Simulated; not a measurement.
## A computed series for KTaO3: response to strain

Take KTaO₃ in the cubic perovskite structure (space group Pm-3m, No. 221; a = 3.9853 Å) as the base. Axes: x, y, z lie along the cube axes.

Strains are applied to the cell and any free atomic positions relax; under biaxial strain the out-of-plane vector relaxes too.

Level of theory: PBEsol (PAW; 420 eV plane waves; spin-orbit coupling left out).

Notes on the quantities. pressure: mean of the normal stresses, compression positive.

```csv
variant,pressure,band gap,ratio −ε⊥/ε∥
base,0.0 kbar,2.14 eV,–
"biaxial strain −2.50 %, plane normal [111], relaxed out of plane",63.3 kbar,2.11 eV,0.86
"biaxial strain −2.00 %, plane normal [111], relaxed out of plane",?,?,?
"biaxial strain −1.50 %, plane normal [111], relaxed out of plane",37.2 kbar,2.13 eV,0.84
"biaxial strain −1.00 %, plane normal [111], relaxed out of plane",24.6 kbar,2.13 eV,0.83
"biaxial strain −0.50 %, plane normal [111], relaxed out of plane",12.2 kbar,2.14 eV,–
```

Complete the table.


- biaxial strain −2.00 %, plane normal [111], relaxed out of plane, pressure: 50.2 kbar
- biaxial strain −2.00 %, plane normal [111], relaxed out of plane, band gap: 2.12 eV
- biaxial strain −2.00 %, plane normal [111], relaxed out of plane, ratio −ε⊥/ε∥: 0.85

With Ta present, leaving out spin-orbit coupling can change the band edges. Whether these cells are dynamically stable was not tested.
